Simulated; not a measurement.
Take RuBr$_{3}$ (space group P6_3/mcm, No. 193; made of chains) as the base.

Space group P6₃/mcm (No. 193); a = b = 6.530 Å, c = 5.800 Å, α = β = 90.00°, γ = 120.00°

```tsv
atom	site	symmetry	x	y	z
Ru	2b	-3.m	0.0000	0.0000	0.0000
Br	6g	m2m	0.3073	0.3073	0.7500
```

All numbers come from PBEsol (PAW; 420 eV plane waves; without spin-orbit coupling).

One change was made to it. Results:

The density rises by 0.17 g/cm³ to 5.45 g/cm³; the c/a ratio grows by 0.012, from 0.888 to 0.900.

Task: What was done to the base?
A. pressure 3 GPa
B. pressure 7.5 GPa
C. pressure 0.7 GPa
D. pressure 0.3 GPa
E. pressure 5 GPa

Result: D, pressure 0.3 GPa. For comparison, the density in the other runs: pressure 7.5 GPa gives 6.75 g/cm³; pressure 3 GPa gives 6.16 g/cm³; pressure 0.7 GPa gives 5.61 g/cm³; pressure 5 GPa gives 6.46 g/cm³.

Load acts through the strain it causes; cell and atoms are relaxed under it. Whether these cells are dynamically stable was not tested. Competing high-pressure phases were not computed. No Hubbard U is applied, and correlation can decide whether such a compound is a metal. The final runs are not spin-polarised. No dispersion term is included in the PBEsol runs.
